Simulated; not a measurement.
**A computed series for Mg2Si: element substitutions**

The reference is Mg2Si (space group P4/nmm, No. 129; a = 4.1411 Å, c = 6.9070 Å; a cell from a computed database, not the known cubic antifluorite phase of Mg2Si, which is a semiconductor).

Each row replaces one element on all its sites; cell and atoms are relaxed.

Calculations: DFT with PBEsol, PAW potentials and a 420 eV plane-wave cutoff, no SOC.

| change | density | band gap |
|---|---|---|
| base | 2.15 g/cm³ | zero |
| Si → C | 2.51 g/cm³ | 0.17 eV |
| Si → S | 2.33 g/cm³ | zero |
| Si → Te | 3.95 g/cm³ | zero |

No phonon test of stability was made. As relaxed here, Mg2C, Mg2S and Mg2Te are hypothetical phases, not in the database extracts checked. The final runs are not spin-polarised. Mg2C, Mg2S and Mg2Te changed shape markedly on relaxing and may have left the parent's structure type. The zero or small gap of Mg2C and Mg2S can change with the level of theory.
